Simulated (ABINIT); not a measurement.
## A self-consistent single point of Be (P6_3/mmc, 2 atoms in the cell) with ABINIT

Computed with PBE, norm-conserving pseudopotentials (PseudoDojo nc-sr-05 PBE standard) (plane waves; ABINIT).

Input as run:

```
# Be, PseudoDojo nc-sr-05 PBE standard
pp_dirpath "./"
pseudos "Be.upf"
acell 4.2310250161 4.2310250161 6.6770732511
rprim
         1.0000000000   -0.0000000018    0.0000000000
        -0.4999999985    0.8660254047    0.0000000000
         0.0000000000    0.0000000000    1.0000000000
natom 2
ntypat 1
znucl 4
typat 1 1
xcart
         0.0000000023    1.2926653234    2.6500162500
         1.1194810098    0.6463326597    0.8833387500
      Angstrom
ecut 88 Ry
occopt 3
tsmear 0.00183747
nband 9
kptopt 1
ngkpt 13 13 8
nshiftk 1
shiftk 0 0 0
nstep 100
tolvrs 1.0e-11
prtwf 0
prtden 0
prtvol 1
enunit 1
```

Output, abridged:

```
 Symmetries : space group P6_3/m m c (#194); Bravais hP (primitive hexag.)

 -outvars: echo values of preprocessed input variables --------
            acell      4.2310250161E+00  4.2310250161E+00  6.6770732511E+00 Bohr
             ecut      4.40000000E+01 Hartree
           enunit           1
              ixc     -101130
         kptrlatt       13    0    0      0   13    0      0    0    8
          kptrlen      5.34165860E+01
            natom           2
            nband           9
            ngfft          27      27      40
             nkpt         105
            nstep         100
             nsym          24
           ntypat           1
           occopt           3
            rprim      1.0000000000E+00 -1.8000000000E-09  0.0000000000E+00
                      -4.9999999850E-01  8.6602540470E-01  0.0000000000E+00
                       0.0000000000E+00  0.0000000000E+00  1.0000000000E+00
          spgroup         194
           tolvrs      1.00000000E-11
           tsmear      1.83747000E-03 Hartree
            typat      1  1
             xred      3.3333333554E-01  6.6666666885E-01  7.5000000218E-01
                       6.6666666888E-01  3.3333333552E-01  2.5000000218E-01
            znucl        4.00000

== DATASET  1 ==================================================================

 Real(R)+Recip(G) space primitive vectors, cartesian coordinates (Bohr,Bohr^-1):
 R(1)=  4.2310250 -0.0000000  0.0000000  G(1)=  0.2363493  0.1364564  0.0000000
 R(2)= -2.1155125  3.6641752  0.0000000  G(2)=  0.0000000  0.2729127  0.0000000
 R(3)=  0.0000000  0.0000000  6.6770733  G(3)=  0.0000000  0.0000000  0.1497662
 Unit cell volume ucvol=  1.0351611E+02 bohr^3
 Angles (23,13,12)=  9.00000000E+01  9.00000000E+01  1.20000000E+02 degrees

 getcut: wavevector=  0.0000  0.0000  0.0000  ngfft=  27  27  40
         ecut(hartree)=     44.000   => boxcut(ratio)=   2.00624

12 -101130 1 -1 1358                          pspcod,pspxc,lmax,lloc,mmax
     nproj     2     2

   4.95648378E+01                                ecore*ucvol(ha*bohr**3)

 newkpt: prtvol=0 or 1, do not print more k-points.
_setup2: Arith. and geom. avg. npw (full set) are    1443.224    1443.211

--- !BeginCycle
solver: {iscf: 7, nstep: 100, nline: 4, wfoptalg: 0, }
tolerances: {tolvrs: 1.00E-11, }
...

     iter   Etot(hartree)      deltaE(h)  residm     vres2
 ETOT  1  -27.878928644299    -2.788E+01 1.843E-01 9.918E-01
 ETOT  2  -27.909142414546    -3.021E-02 2.955E-02 1.190E-01
 ETOT  3  -27.909145979922    -3.565E-06 4.547E-03 9.725E-04
 ETOT  4  -27.909146003223    -2.330E-08 6.742E-04 1.218E-05
 ETOT  5  -27.909146003887    -6.643E-10 8.083E-04 1.161E-08
 ETOT  6  -27.909146003888    -6.217E-13 4.691E-04 3.109E-10
 ETOT  7  -27.909146003888     1.563E-13 7.851E-04 7.998E-13

 At SCF step    7       vres2   =  8.00E-13 < tolvrs=  1.00E-11 =>converged.

 Cartesian components of stress tensor (hartree/bohr^3)
  sigma(1 1)= -1.95559696E-04  sigma(3 2)=  0.00000000E+00
  sigma(2 2)= -1.95559696E-04  sigma(3 1)=  0.00000000E+00
  sigma(3 3)= -1.17077398E-04  sigma(2 1)=  3.01010509E-13

 ----iterations are completed or convergence reached----

 reduced coordinates (array xred) for    2 atoms
       0.333333335542      0.666666668854      0.750000002184
       0.666666668876      0.333333335521      0.250000002184
 cartesian forces (eV/Angstrom) at end:
    1     -0.00000000000000    -0.00000000000000    -0.00000000000000
    2      0.00000000000000     0.00000000000000    -0.00000000000000
 frms,max,avg= 7.6795962E-27 1.2989580E-26   0.000E+00  0.000E+00  0.000E+00 e/A
 length scales=  4.231025016100  4.231025016100  6.677073251100 bohr
              =  2.238962007494  2.238962007494  3.533354984568 angstroms
 Fermi (or HOMO) energy (eV) =   7.29523   Average Vxc (eV)= -11.24085
 Eigenvalues (   eV  ) for nkpt= 105  k points:
 kpt#   1, nband=  9, wtk=  0.00074, kpt=  0.0000  0.0000  0.0000 (reduced coord)
 -92.45227  -92.42082   -4.04842    2.89127    8.65730   23.92886   23.92886   26.83261
  26.83261
 prteigrs : prtvol=0 or 1, do not print more k-points.

--- !EnergyTerms
comment             : Components of total free energy in Hartree
kinetic             :  1.74882288815883E+01
hartree             :  4.17100222206304E+00
xc                  : -4.91921741977378E+00
Ewald energy        : -1.23977060285345E+01
psp_core            :  4.78812776731648E-01
local_psp           : -1.49807022254568E+01
non_local_psp       : -1.77495338578080E+01
internal            : -2.79091156511901E+01
'-kT*entropy'       : -3.03526974447146E-05
total_energy        : -2.79091460038876E+01
total_energy_eV     : -7.59446485116569E+02
band_energy         : -1.32449334421143E+01
...

-Cartesian components of stress tensor (GPa)         [Pressure=  4.9839E+00 GPa]
- sigma(1 1)= -5.75356393E+00  sigma(3 2)=  0.00000000E+00
- sigma(2 2)= -5.75356393E+00  sigma(3 1)=  0.00000000E+00
- sigma(3 3)= -3.44453539E+00  sigma(2 1)=  8.85603344E-09

 Calculation completed.
```

The run converged in 7 iterations.

The starting cell comes from a database of computed structures (which also holds hypothetical and non-ambient phases and stackings), without a prior relaxation at this level. Its lattice was rescaled by a random factor within 2.5 % of one. With a pressure of about 5 GPa the cell is away from its equilibrium volume at this level.

Cost on one core of a shared machine: roughly 40 s.
